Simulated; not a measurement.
# Smallest direct gap on the k points sampled of quartz-high SiO2 (high-temperature phase) at several levels of theory

No measured value is used here.

```
level (code)            value (eV)  cell (Å³/atom)
----------------------  ----------  --------------
LDA                  5.68           13.50
BLYP           (withheld)           14.15
PBEsol-D3(BJ)        5.76           13.68
PBE0                 8.47           13.67
```

Task: What belongs in the gaps?

Result: 
- BLYP, value (eV): 5.71

At these levels the smallest gap is indirect and lower: LDA 5.49, BLYP 5.52, PBEsol-D3(BJ) 5.58, PBE0 8.26 eV. Computed values are for a static lattice.  LDA, BLYP, PBEsol-D3(BJ), PBE0: symmetry holds this phase in the static calculation, where it need not be a minimum. Each level is taken at its own relaxed cell. Cutoffs and k meshes differ between the levels. The program's density-functional and Hartree–Fock values are scalar-relativistic unless marked +SOC, with PAW data made under PBE.
